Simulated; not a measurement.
Start from PbI₂ in the CdI2 type structure (space group P-3m1, No. 164; a = 4.5603 Å, c = 7.0557 Å). Axes: x lies along a and z along c of the hexagonal cell.

Structures relaxed with DFT with r2SCAN+rVV10, PAW potentials and a 500 eV plane-wave cutoff, no spin-orbit coupling, earlier PAW set.

Base:

Simulated powder pattern, Cu Kα1, λ = 1.54056 Å (kinematic, ideal powder, no thermal factors, no anomalous dispersion; the 14 strongest lines at most, above 2 %, up to 2θ = 90°):

| 2θ (°) | I/Imax (%) | hkl |
|---|---|---|
| 12.54 | 28 | (001) |
| 25.83 | 100 | (011) |
| 34.05 | 57 | (102) |
| 39.49 | 36 | (110) |
| 41.59 | 9.8 | (111) |
| 44.81 | 17 | (103) |
| 47.79 | 19 | (201) |
| 53.11 | 16 | (022) |
| 56.14 | 10 | (113) |
| 61.24 | 6.8 | (023) |
| 63.67 | 16 | (121) |
| 67.02 | 14 | (114) |
| 68.16 | 16 | (212) |
| 75.35 | 7.5 | (213) |

After one change:

Simulated powder pattern, Cu Kα1, λ = 1.54056 Å (kinematic, ideal powder, no thermal factors, no anomalous dispersion; the 14 strongest lines at most, above 2 %, up to 2θ = 90°):

| 2θ (°) | I/Imax (%) |
|---|---|
| 11.96 | 46 |
| 24.63 | 100 |
| 32.45 | 63 |
| 37.62 | 40 |
| 39.61 | 16 |
| 42.67 | 26 |
| 45.48 | 19 |
| 50.51 | 18 |
| 58.17 | 11 |
| 60.45 | 17 |
| 63.59 | 17 |
| 64.65 | 18 |
| 71.37 | 12 |
| 89.30 | 7.8 |

### Question
What was done to the base?
A. isotropic strain +4.78 %
B. isotropic strain −5.83 %
C. tensor shear ε_xz = −1.19 %
D. biaxial strain −4.79 %, plane normal [001], relaxed out of plane

### Answer
A, isotropic strain +4.78 %. Its volume per atom is 48.73 Å³ against 42.36 Å³, and its space group is P-3m1 (No. 164).

No phonon test of stability was made.
